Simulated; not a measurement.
Ti on the 1x1 (101) surface of anatase TiO2 (cut with top plane O), one in a 2x1 cell, energies for each (39.6 Å²). Energies are against an atom of hcp Ti, without zero-point or thermal terms; each row is named by its start (#2, #3: further inequivalent places of a kind). No converged result for: 4 more starts.

Host crystal: anatase TiO2, with a band gap (PBE, scalar-relativistic without spin-orbit coupling).

The numbers are results of PBE (plane waves to 420 eV, PAW), not measurements.

Slab: 37 atoms, 9.4 Å thick at the start under the adsorbate (thin: gaps and levels are the slab's own); k 3x4x1, smearing 0.01 eV, dipole-corrected; 14 atoms held, the rest relaxed; each run with such symmetry as its start has; spin-polarised, no spin-orbit, no U, no dispersion correction.

A negative adsorption energy means that the adsorbate is more stable on the surface than in its reference. Starts that drift may end in the same place. Heights count from the host atoms within 0.3 Å of the top one. Moments of ungapped slabs depend on the mesh.

```json
[
 {"starting site": "top O", "E_ads (eV)": "0.29", "height (Å)": "0.11", "nearest host atom (Å)": "O 1.90", "bonded to": "4 O + 5 Ti", "change of the vacuum step (eV)": "-1.61", "lateral drift (Å)": "1.9", "moment (μB)": "1.4"},
 {"starting site": "top O #2", "E_ads (eV)": "0.29", "height (Å)": "0.12", "nearest host atom (Å)": "O 1.90", "bonded to": "4 O + 5 Ti", "change of the vacuum step (eV)": "-1.61", "lateral drift (Å)": "2.2", "moment (μB)": "1.4"},
 {"starting site": "over Ti at depth 0.9 Å", "E_ads (eV)": "0.29", "height (Å)": "0.12", "nearest host atom (Å)": "O 1.90", "bonded to": "4 O + 5 Ti", "change of the vacuum step (eV)": "-1.61", "lateral drift (Å)": "2.5", "moment (μB)": "1.4"}
]
```
